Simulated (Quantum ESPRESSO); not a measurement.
A self-consistent single point of MoS₂ (R-3m, 3 atoms in the cell; the metastable 1T-type form with octahedral Mo, not the stable trigonal-prismatic one) with Quantum ESPRESSO.

Level of theory: PBEsol, GBRV 1.5 ultrasoft (PBESOL) pseudopotentials (plane waves; Quantum ESPRESSO).

The change in words: lattice scaled by 0.98. Reference geometry:
```
CELL_PARAMETERS angstrom
      1.56092    -0.90120     6.19060
      0.00000     1.80239     6.19060
     -1.56092    -0.90120     6.19060
ATOMIC_POSITIONS crystal
  Mo 0.00000 0.00000 0.00000
  S  0.24885 0.24885 0.24885
  S  0.75115 0.75115 0.75115
```

Reference input (self-consistent single point, DFT, PBEsol, plane waves, GBRV 1.5 ultrasoft (PBESOL) pseudopotentials): ecutwfc = 40 Ry; ecutrho = 320 Ry; occupations = smearing; smearing = gauss; degauss = 0.0147 Ry; potentials = {Mo: mo_pbesol_v1.uspp.F.UPF, S: s_pbesol_v1.4.uspp.F.UPF}; K_POINTS = automatic 12 12 12 0 0 0; conv_thr = 1e-11 Ry; mixing_beta = 0.3. This run's input differs from it in these lines:

```diff
@@ -10,4 +10,4 @@
    ibrav = 5
-   celldm(1) = 12.1842923438
-   celldm(4) = 0.882783788821
+   celldm(1) = 11.9406066865
+   celldm(4) = 0.882783772273
    nat = 3
@@ -29,4 +29,4 @@
 Mo    0.0000000000    0.0000000000    0.0000000000
-S     0.0000000000    0.0000000000    0.7167874784
-S     0.0000000000    0.0000000000    2.1636122739
+S     0.0000000000    0.0000000000    0.7167874741
+S     0.0000000000    0.0000000000    2.1636122610
 K_POINTS automatic
```

The program printed (abridged):

```
     Self-consistent Calculation

     iteration #  1     ecut=    40.00 Ry     beta= 0.30

     Threshold (ethr) on eigenvalues was too large:
     Diagonalizing with lowered threshold

     total energy              =    -187.48436474 Ry
     estimated scf accuracy    <       0.13843934 Ry

     iteration #  2     ecut=    40.00 Ry     beta= 0.30

     total energy              =    -187.49684746 Ry
     estimated scf accuracy    <       0.07131143 Ry

     iteration #  3     ecut=    40.00 Ry     beta= 0.30

     total energy              =    -187.50263569 Ry
     estimated scf accuracy    <       0.01006396 Ry

   [... 12 blocks of this kind left out ...]

     iteration # 16     ecut=    40.00 Ry     beta= 0.30

     total energy              =    -187.50393678 Ry
     estimated scf accuracy    <          2.1E-11 Ry

     iteration # 17     ecut=    40.00 Ry     beta= 0.30
     End of self-consistent calculation

     Number of k-points >= 100: set verbosity='high' to print the bands.

     the Fermi energy is    12.5320 ev

!    total energy              =    -187.50393678 Ry
     estimated scf accuracy    <          1.9E-12 Ry
     smearing contrib. (-TS)   =      -0.00148965 Ry
     internal energy E=F+TS    =    -187.50244713 Ry

     convergence has been achieved in  17 iterations

     Forces acting on atoms (cartesian axes, Ry/au):

     atom    1 type  1   force =     0.00000000    0.00000000    0.00000000
     atom    2 type  2   force =     0.00000000    0.00000000   -0.06605412
     atom    3 type  2   force =    -0.00000000   -0.00000000    0.06605412

     Total force =     0.093415     Total SCF correction =     0.000004

          total   stress  (Ry/bohr**3)                   (kbar)     P=      139.62
   0.00086313   0.00000000  -0.00000000          126.97        0.00       -0.00
   0.00000000   0.00086313   0.00000000            0.00      126.97        0.00
  -0.00000000   0.00000000   0.00112114           -0.00        0.00      164.93

   JOB DONE.
```

The run converged in 17 iterations. Against the reference run the free energy rises by 52.4 meV/atom, the pressure goes from 2.89 to 13.96 GPa and the largest force goes from 0.520 to 1.698 eV/Å.

The starting cell comes from a database of computed structures (which also holds hypothetical and non-ambient phases and stackings), without a prior relaxation at this level. Its lattice was rescaled by a random factor within 2.5 % of one. For this run, on top of that: lattice scaled by 0.98. Spin polarisation is off. With a pressure of about 14 GPa the cell is away from its equilibrium volume at this level. Forces in this geometry exceed 1 eV/Å.

Cost on one core of a shared machine: roughly 10 min.
